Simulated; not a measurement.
Take TiAl (space group P4/mmm, No. 123; a = 2.8239 Å, c = 4.0746 Å; relaxed with 0.1 eV smearing) as the base. Axes: x, y, z lie along a, b, c of the conventional cell.

Calculations: PBE, no spin-orbit coupling, earlier PAW set.

Before the change:

```
Property                         Value
-----------------------------  -------
Shortest interatomic distance  2.824 Å
```

Now apply this change: uniaxial strain ε_zz = −0.54 %, all other strain components held at zero; the atoms relax in the strained cell.

**Question.** What happens to the energy relative to the base?

**Answer.** The energy stays essentially unchanged.

**Question.** What happens to the stress?

**Answer.** The stress (xx, yy, zz, yz, xz, xy; compression positive) comes out as (0.5, 0.5, 0.9, 0.0, 0.0, 0.0) GPa.

No phonon test of stability was made. The final runs are not spin-polarised.
